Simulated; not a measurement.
Start of a relaxation of (Al,Si)(P,Si) alloy cell AlPSi2 (zinc blende start), prepared with a machine-learned potential:

```yaml
crystal:
  lattice:
    - [-5.51067, 5.50972, 5.51290]
    - [5.50661, -5.50624, 5.50537]
    - [5.50439, 5.49997, -5.50942]
  atoms:
    - { symbol: Si, position: [0.99969, 0.25837, 0.75329] }
    - { symbol: Si, position: [0.99947, 0.49900, 0.50489] }
    - { symbol: Al, position: [0.00196, 0.75403, 0.25117] }
    - { symbol: Si, position: [0.25173, 0.00093, 0.75004] }
    - { symbol: Al, position: [0.00377, 0.99774, 0.99999] }
    - { symbol: Al, position: [0.25098, 0.25136, 0.49887] }
    - { symbol: Si, position: [0.24442, 0.49551, 0.24928] }
    - { symbol: Si, position: [0.49539, 0.74591, 0.74908] }
    - { symbol: Si, position: [0.24472, 0.73964, 0.99520] }
    - { symbol: Al, position: [0.50220, 0.00614, 0.50659] }
    - { symbol: Al, position: [0.50219, 0.25249, 0.24819] }
    - { symbol: Si, position: [0.76402, 0.50588, 0.74934] }
    - { symbol: Al, position: [0.49586, 0.50185, 0.00045] }
    - { symbol: Al, position: [0.75362, 0.74989, 0.49954] }
    - { symbol: Si, position: [0.74443, 0.99453, 0.24866] }
    - { symbol: Al, position: [0.74448, 0.24931, 0.99418] }
    - { symbol: P, position: [0.24150, 0.49723, 0.00401] }
    - { symbol: Si, position: [0.24796, 0.74654, 0.75006] }
    - { symbol: P, position: [0.25199, 0.00484, 0.50851] }
    - { symbol: P, position: [0.49244, 0.24805, 0.99148] }
    - { symbol: P, position: [0.25253, 0.25499, 0.24787] }
    - { symbol: Si, position: [0.51865, 0.50975, 0.75103] }
    - { symbol: Si, position: [0.49052, 0.73970, 0.49980] }
    - { symbol: Si, position: [0.74023, 0.98849, 0.99854] }
    - { symbol: Si, position: [0.49310, 0.98625, 0.23958] }
    - { symbol: P, position: [0.75815, 0.26561, 0.75213] }
    - { symbol: P, position: [0.75853, 0.50058, 0.50606] }
    - { symbol: P, position: [0.00243, 0.74177, 0.99346] }
    - { symbol: P, position: [0.75002, 0.75373, 0.24911] }
    - { symbol: Si, position: [0.01126, 0.01439, 0.75146] }
    - { symbol: Si, position: [0.98843, 0.24707, 0.49912] }
    - { symbol: Si, position: [0.00328, 0.49842, 0.25905] }
```

Computed with PBE (plane waves to 420 eV, PAW). Scalar-relativistic, without spin–orbit coupling. Its k-point mesh 3×3×3, Fermi–Dirac width 0.01 eV.

Held fixed: nothing of the cell; free forces relaxed under 0.03 eV/Å.

Task: What does it relax into, and how much energy is released?

Result: The energy falls by 0.325 eV, and the end has space group P1.

```yaml
crystal:
  lattice:
    - [-5.49473, 5.49904, 5.52347]
    - [5.49693, -5.50213, 5.52872]
    - [5.49343, 5.50082, -5.52654]
  atoms:
    - { symbol: Si, position: [0.99932, 0.25488, 0.75062] }
    - { symbol: Si, position: [0.99933, 0.49700, 0.50096] }
    - { symbol: Al, position: [0.00437, 0.75398, 0.25631] }
    - { symbol: Si, position: [0.25005, 0.00544, 0.75048] }
    - { symbol: Al, position: [0.00291, 0.00134, 0.00040] }
    - { symbol: Al, position: [0.25270, 0.25347, 0.49915] }
    - { symbol: Si, position: [0.24422, 0.49888, 0.25556] }
    - { symbol: Si, position: [0.49757, 0.74217, 0.74805] }
    - { symbol: Si, position: [0.24825, 0.74527, 0.99880] }
    - { symbol: Al, position: [0.50020, 0.99963, 0.50466] }
    - { symbol: Al, position: [0.49919, 0.24719, 0.24379] }
    - { symbol: Si, position: [0.76022, 0.50561, 0.75029] }
    - { symbol: Al, position: [0.50050, 0.50315, 0.99870] }
    - { symbol: Al, position: [0.75399, 0.75342, 0.50097] }
    - { symbol: Si, position: [0.73950, 0.99297, 0.24580] }
    - { symbol: Al, position: [0.74464, 0.24476, 0.99709] }
    - { symbol: P, position: [0.24083, 0.49874, 0.00248] }
    - { symbol: Si, position: [0.24828, 0.74628, 0.74865] }
    - { symbol: P, position: [0.25472, 0.00698, 0.50964] }
    - { symbol: P, position: [0.49333, 0.24868, 0.99083] }
    - { symbol: P, position: [0.25333, 0.25651, 0.24780] }
    - { symbol: Si, position: [0.51019, 0.50234, 0.74886] }
    - { symbol: Si, position: [0.49679, 0.74317, 0.50181] }
    - { symbol: Si, position: [0.74192, 0.98820, 0.99666] }
    - { symbol: Si, position: [0.49223, 0.99077, 0.24604] }
    - { symbol: P, position: [0.75904, 0.26254, 0.75287] }
    - { symbol: P, position: [0.75989, 0.50141, 0.50329] }
    - { symbol: P, position: [0.00720, 0.74576, 0.99703] }
    - { symbol: P, position: [0.75027, 0.75440, 0.24932] }
    - { symbol: Si, position: [0.00742, 0.01078, 0.75241] }
    - { symbol: Si, position: [0.99221, 0.24735, 0.49784] }
    - { symbol: Si, position: [0.99539, 0.49692, 0.25287] }
```
